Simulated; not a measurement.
The reference is SrCl2 in the fluorite structure (space group Fm-3m, No. 225; a = 6.9078 Å). Axes: x, y, z lie along the cube axes.

Method: Kohn–Sham DFT with the PBEsol functional, run with PAW and 420 eV plane waves, without spin-orbit coupling.

The change: uniaxial strain ε_zz = +3.00 %, all other strain components held at zero; the atoms relax in the strained cell.

Predict the stress tensor and what it implies for the stiffness.

Stress of the strained cell less that of the base (GPa, compression positive):
```
  -0.55    0.00    0.00
   0.00   -0.55    0.00
   0.00    0.00   -2.03
```

Then −Δσ_ii/ε with ε = 0.0300 gives secant stiffness values (nonlinear terms included at this strain): C33 ≈ 68 GPa, C13 ≈ 18 GPa and C23 ≈ 18 GPa.

As a check, the harmonic strain energy −½ V₀ Δσ:ε is 5.2 meV/atom; the computed energy rise is 5.3 meV/atom.

Stability against distortions was not tested.
